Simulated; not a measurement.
Fermi-surface data of SnTe (R-3m)

Input:

```yaml
crystal:
  lattice:
    - [-0.15355, 3.05314, 3.05314]
    - [3.05314, -0.15355, 3.05314]
    - [3.05314, 3.05314, -0.15355]
  atoms:
    - { symbol: Sn, position: [0.00000, 0.00000, 0.00000] }
    - { symbol: Te, position: [0.50000, 0.50000, 0.50000] }
```

Calculation: PBEsol with spin-orbit coupling, rigid bands (plane waves, PAW). Condition of this run: uniaxial stress along [111] of 2 GPa (compression positive) (the target of the relaxation). Geometry: cell and atoms relaxed with PBEsol, then loaded as said.

```
Item                                                               Value
------------------------------------  ----------------------------------
density of states at the Fermi level  0.221 states/(eV·cell), both spins
bare Sommerfeld coefficient                    0.26 mJ/(mol of atoms·K²)
Drude plasma energy                                              1.74 eV
root-mean-square Fermi velocity                                5.7e5 m/s
resistivity times τ                                     161 ×10⁻²² Ω·m·s
```

A semimetal at this level: the valence and conduction bands overlap by about 0.16 eV. The k-mesh was 12×12×12; every second point of it alone shows a gap, so the values for these small pockets are rough. Rigid bands, thermally averaged at 300 K, both spins; the Sommerfeld coefficient uses this averaged density of states, not its low-temperature limit. τ is one relaxation time for all states.
